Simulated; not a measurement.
Base system: PbO2 in the rutile structure (space group P4_2/mnm, No. 136; a = 5.082 Å, c = 3.444 Å).

(Cell as relaxed with PBE.)

Levels (PAW): PBE (420 eV, scalar-relativistic without spin-orbit coupling); PBEsol (420 eV, no spin-orbit coupling).

Each level relaxes its own structure.

| base | PBE | PBEsol |
|---|---|---|
| volume per atom | 14.82 Å³ | 14.20 Å³ |
| lattice parameter a | 5.082 Å | 4.998 Å |
| band gap | zero | zero |

Now apply this change: hydrostatic tension (pressure −2 GPa).

```json
[
 {"quantity": "shortest interatomic distance", "PBE": "2.214 Å", "PBEsol": "2.188 Å"},
 {"quantity": "c/a ratio", "PBE": "0.672", "PBEsol": "0.678"}
]
```

PBE's shortest interatomic distance lies 0.026 Å above PBEsol's (1.2 %); PBE's c/a ratio lies 0.006 below PBEsol's. Neither level is exact; PBEsol is the comparison here, not a measurement.

With Pb present, leaving out spin-orbit coupling can change the band edges. Load acts through the strain it causes; cell and atoms are relaxed under it. Whether these cells are dynamically stable was not tested. The final runs are not spin-polarised. Gaps under 0.05 eV, about the width of the smearing, are given as zero. A zero or small gap of PbO2 can be the functional's error rather than a property of the material.
